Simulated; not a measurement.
```yaml
crystal:
  lattice:
    - [3.01810, 0.00000, 0.00000]
    - [0.00000, 3.01810, 0.00000]
    - [0.00000, 0.00000, 26.84384]
  atoms:
    - { symbol: Ga, position: [0.00000, 0.00000, 0.00281] }
    - { symbol: N, position: [0.50000, 0.50000, 0.99876] }
    - { symbol: Ga, position: [0.50000, 0.50000, 0.08195] }
    - { symbol: N, position: [0.00000, 0.00000, 0.08063] }
    - { symbol: Ga, position: [0.00000, 0.00000, 0.16206] }
    - { symbol: N, position: [0.50000, 0.50000, 0.16122] }
    - { symbol: Ga, position: [0.50000, 0.50000, 0.24175] }
    - { symbol: N, position: [0.00000, 0.00000, 0.24259] }
    - { symbol: Ga, position: [0.00000, 0.00000, 0.32186] }
    - { symbol: N, position: [0.50000, 0.50000, 0.32317] }
    - { symbol: Ga, position: [0.50000, 0.50000, 0.40099] }
    - { symbol: N, position: [0.00000, 0.00000, 0.40504] }
    - { symbol: Nb, position: [0.00000, 0.00000, 0.49206] }
    - { symbol: N, position: [0.50000, 0.50000, 0.48209] }
    - { symbol: Nb, position: [0.50000, 0.50000, 0.56676] }
    - { symbol: N, position: [0.00000, 0.00000, 0.57898] }
    - { symbol: Nb, position: [0.00000, 0.00000, 0.66488] }
    - { symbol: N, position: [0.50000, 0.50000, 0.65321] }
    - { symbol: Nb, position: [0.50000, 0.50000, 0.73893] }
    - { symbol: N, position: [0.00000, 0.00000, 0.75060] }
    - { symbol: Nb, position: [0.00000, 0.00000, 0.83705] }
    - { symbol: N, position: [0.50000, 0.50000, 0.82482] }
    - { symbol: Nb, position: [0.50000, 0.50000, 0.91174] }
    - { symbol: N, position: [0.00000, 0.00000, 0.92172] }
```

Computed with PBE (plane waves to 420 eV, PAW). No spin–orbit coupling; the runs are not spin-polarised. Its k-point mesh 12×12×2, Fermi–Dirac width 0.05 eV.

Q: This cell holds two materials in layers. Name them, and give its band alignment.

A: A (001) superlattice of 6 layers of GaN and 6 of NbN (both in the rock salt type), in-plane lattice that of GaN; the cell holds Ga6N12Nb6 (GaN and NbN started in this type, which need not be the stable form). On relaxing, the NbN layers buckled strongly: Nb and N moved apart along the normal, in opposite senses from one layer to the next. The strain below is that of unbuckled bulk NbN. NbN is a metal, and barriers are from its Fermi level to the edges of the other layer.
- strain of bulk NbN held on this lattice, in plane and along the normal = -3.47 %, then +1.94 %
- hole barrier (PBE) = 1.16 eV
- electron barrier (PBE) = -0.76 eV

The negative sign means that the Fermi level lies above GaN's conduction band edge, so there is no barrier for electrons and they can spill into the GaN. PBE's too small gap favours this.
